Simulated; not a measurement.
A self-consistent single point of TiS2 (P-3m1, 3 atoms in the cell) with the unnamed code.

Method: PBE (plane waves, PAW; the unnamed code).

```
TiS2
1.0
    1.67891    -2.90796     0.00000
    1.67891     2.90796     0.00000
    0.00000     0.00000     5.61279
Ti S
1 2
Direct
  0.00000   0.00000   0.00000
  0.33333   0.66667   0.25000
  0.66667   0.33333   0.75000
```

Reference input (self-consistent single point, DFT, PBE, plane waves, default PAW files): basis.ecutwfc = 420 eV; kpoints.mp_grid.grid = 15 15 8; hamiltonian.xc = pbe; hamiltonian.pseudopotentials = {kind: paw} (the program's default PAW files); scf.occupations.method = cold; scf.occupations.width = 0.1 eV. This run's input differs from it in these lines:

Unnamed-code input:
```diff
@@ -18,3 +18,3 @@
 scf:
-  occupations: { method: cold, width: 0.1 eV }
+  occupations: { method: tetrahedron }
 output:
```

The program printed (abridged):

```
SCF iter   1: F=—  HF=-4307.621476 eV  |F-HF|=—  |Δ(HF+E_count)|=         —  Δρ=4.29e-3  dr2=1.81e-2  ethr=1.77e-3  ⟨swp⟩=5.8  Hψ=16839  notcnv=0
all-band conjugate gradients solve this SCF's bands
preconditioner: auto → Kerker (q_TF=auto, 2.378 Å⁻¹)
SCF iter   2: F=—  HF=-4307.620083 eV  |F-HF|=—  |Δ(HF+E_count)|=   1.39e-3  Δρ=2.58e-3  dr2=4.02e-3  ethr=7.56e-5  ⟨swp⟩=2.0  Hψ=5390  notcnv=0
SCF iter   3: F=—  HF=-4307.619332 eV  |F-HF|=—  |Δ(HF+E_count)|=   7.51e-4  Δρ=8.64e-4  dr2=3.49e-4  ethr=1.68e-5  ⟨swp⟩=2.1  Hψ=4496  notcnv=0
   [... lines left out ...]
SCF iter   6: F=—  HF=-4307.619556 eV  |F-HF|=—  |Δ(HF+E_count)|=   5.19e-6  Δρ=1.88e-5  dr2=4.47e-7  ethr=1.61e-8  ⟨swp⟩=3.0  Hψ=5122  notcnv=0
SCF iter   7: F=-4307.619558 eV  HF=-4307.619558 eV  |F-HF|=7.07e-9  |Δ(HF+E_count)|=   1.82e-6  Δρ=4.21e-6  dr2=1.76e-8  ethr=4.17e-10  ⟨swp⟩=4.6  Hψ=10123  notcnv=0
the band table was not solved further: it holds the bands as the self-consistency loop left them (on a frozen-density pass, as that pass's own solve left …
SCF 1 converged in 7 iterations: F = -4307.619558 eV  dr2 = 1.76e-8
Stability not checked (fill_not_monotonic)
Free energy (F): -4307.619558 eV
Internal energy: -4307.619545 eV  (E = F + TS)
E sigma→0 (E₀):  -4307.619558 eV
Entropy (-TS):   -0.000013 eV (-0.004 meV/atom)
Fermi energy:    8.424093 eV
--- Forces (eV/Å), atoms counted from 1 ---
  atom   1  Ti     0.00000000    -0.00000000     0.00000000
  atom   2  S     -0.00000000     0.00000000     0.37278510
  atom   3  S     -0.00000000     0.00000000    -0.37278510
--- Stress (GPa, compression-positive) ---
        5.297641       0.000000       0.000000
       -0.000000       5.297641       0.000000
       -0.000000       0.000000       5.815925
  P = ⅓ Tr σ = 5.4704 GPa (54.704 kbar)
  The stress holds the Pulay correction. Without it, at fixed plane waves, as pw.x and ABINIT print it: P = 5.4604 GPa
```

The run converged in 7 iterations. Against the reference run the free energy stays essentially unchanged (within 1 meV/atom), the pressure hardly changes (5.40 to 5.47 GPa) and the largest force goes from 0.386 to 0.373 eV/Å. The bands overlap here, and with partly filled bands the tetrahedron method's forces and stress need not agree with its energy, so these small shifts may be artefacts of the method; a smearing scheme is the safer choice for forces and stress.

The starting cell has typed, rounded lattice constants, without a prior relaxation at this level. Its lattice was rescaled by a random factor within 2.5 % of one. Spin polarisation is off, so a magnetic state, if there is one, cannot be reached. With a pressure of about 5 GPa the cell is away from its equilibrium volume at this level. The unnamed code's pressure includes its estimate of the finite-basis (Pulay) stress.
